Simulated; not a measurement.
# (Ga,Ir)2O3: Ga3IrO6

A 20-atom cell of (Ga,Ir)2O3 started in the corundum structure, site fractions Ga 0.750, Ir 0.250, short-range order 0.00 in the first shell of the mixed sites (0 is random, a negative value favours unlike neighbours), space group P2 at the end.

Values marked by level come from PBE (plane waves to 420 eV, PAW); PBE with spin-orbit coupling (plane waves to 420 eV, PAW); HSE06 (plane waves to 420 eV, PAW). Geometries and values that name no level are of the first. Values not marked SOC have no spin–orbit coupling; PBE gaps are too small against experiment. Its k-point mesh 5×4×3, Fermi–Dirac width 0.01 eV. HSE06 ran on meshes of its own (3×3×2); its edges and gaps are taken over the mesh and over extra points off it, mostly where PBE has its edges.

- volume per atom = 10.42 Å³
- Ga–O bonds = 2.038 Å on average, from 1.943 to 2.160 (36)
- Ir–O bonds = 2.082 Å on average, from 2.034 to 2.115 (12)
- PBE gap over the mesh and listed points off it = closed or nearly so
- HSE06 gap (3×3×2 mesh) = 1.63 eV
- PBE+SOC gap over the mesh and listed points off it = closed or nearly so

```xyz
20
Lattice="2.5605 -4.4349 0.0000 2.5699 1.4837 4.5886 -5.1189 -2.9554 4.5729" Properties=species:S:1:pos:R:3 pbc="T T T"
Ir     0.0089     0.0029     2.0638
Ga    -0.0049    -2.9709     6.5640
Ga    -2.4969    -1.4588     7.1672
Ga    -0.0582    -2.9751     2.5751
Ir     0.0035    -0.0003     4.8112
Ga    -2.5332    -4.4305     4.8840
Ga    -2.5967    -1.5164     4.2808
Ga     2.6161    -1.4312     4.2999
O      0.9592    -4.4399     3.4352
O     -1.5386    -2.9394     8.0066
O     -1.0250    -1.5137     5.7508
O      1.5340    -2.9134     1.1166
O     -1.7902    -5.7655     3.4297
O      0.8045    -1.3813     3.4375
O     -0.7596    -1.6398     1.1432
O     -0.7627    -4.5777     5.7240
O     -1.7936    -3.0866     3.4414
O      3.3759    -3.0447     3.4398
O      1.7665    -2.7791     5.7585
O     -3.2851    -2.8186     5.6972
```
